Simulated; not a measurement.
The reference is ZrS₂ in the CdI2 type structure (space group P-3m1, No. 164; layered, stacked along the Cartesian z axis).

```
ZrS2
1.0
    3.63482     0.00000     0.00000
   -1.81741     3.14785     0.00000
    0.00000     0.00000     5.71966
Zr S
1 2
Direct
  0.00000   0.00000   0.00000
  0.33333   0.66667   0.25534
  0.66667   0.33333   0.74466
```

Cartesian axes are those of the cell as printed.

Computed with an electronic-structure code, PBE-D3(BJ), PAW, cutoff 420 eV, without spin-orbit coupling.

Before the change:

| Property | Value |
|---|---|
| Valence-band top at Γ | 0.00, -0.24, -0.24 eV |

The change: uniaxial strain ε_yy = +4.32 %, all other strain components held at zero, atoms relaxed at fixed cell.

Problem. How does this affect the valence-band top at Γ and energy relative to the base?

Solution. The valence-band top at Γ (three highest levels, from the VBM) changes from 0.00, -0.24, -0.24 eV to 0.00, -0.24, -0.47 eV; the energy goes up by 16 meV/atom.

The levels and masses belong to the bands next to the band gap. Whether these cells are dynamically stable was not tested.
